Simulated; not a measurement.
Starting structure for Sc on the 1x1 (110) surface of bcc W, one in a 2x2 cell, started at the site 'hollow W-W-W'.

```xyz
17
Lattice="5.5154 0.0000 0.0000 -1.8385 5.1999 0.0000 0.0000 0.0000 26.0000" Properties=species:S:1:pos:R:3 pbc="T T T"
W      0.9192     1.3000     9.6951
W      0.0000     3.8999     9.6951
W      3.6769     1.3000     9.6951
W      2.7577     3.8999     9.6951
W      0.0000     0.0000    11.8698
W     -0.9192     2.6000    11.8698
W      2.7577     0.0000    11.8698
W      1.8385     2.6000    11.8698
W      0.9192     1.3000    14.1302
W      0.0000     3.8999    14.1302
W      3.6769     1.3000    14.1302
W      2.7577     3.8999    14.1302
W      0.0000     0.0000    16.3049
W     -0.9192     2.6000    16.3049
W      2.7577     0.0000    16.3049
W      1.8385     2.6000    16.3049
Sc     0.4596     1.6250    19.2649
```

Level of theory: PBE (plane waves to 420 eV, PAW).

Set-up: 17 atoms, 6.6 Å thick at the start under the adsorbate (thin: gaps and levels are the slab's own); mesh 6x6x1; 0.1 eV smearing; dipole correction on; 8 atoms held, the rest relaxed; held to the start's symmetry, so lower structures may exist; no spin, no spin-orbit, no U, no dispersion correction. Held atoms (counted from 1): 1, 2, 3, 4, 5, 6, 7, 8.

Task: Which atoms move most when this structure relaxes, how far, and what energy is gained?

Result: the energy falls by 1.70 eV. At the end it is bonded to 4 W. In PBE it is, or lies within 0.03 eV of, the lowest of the starts that converged. Moves over a fifth of the largest (Å, atoms counted from 1):

| atom | Δx | Δy | Δz |
|---|---|---|---|
| Sc17 | 0.46 | -0.32 | -0.78 |

Path of the relaxation:

| step | E − E_final (eV) | largest force component (eV/Å) |
|---|---|---|
| 1 | 1.698 | 2.600 |
| 2 | 1.034 | 2.601 |
| 3 | 0.522 | 2.013 |
| 4 | 0.213 | 0.794 |
| 5 | 0.096 | 0.533 |
| 6 | 0.018 | 0.161 |
| 7 | 0.000 | 0.033 |
| 8 | 0.000 | 0.014 |
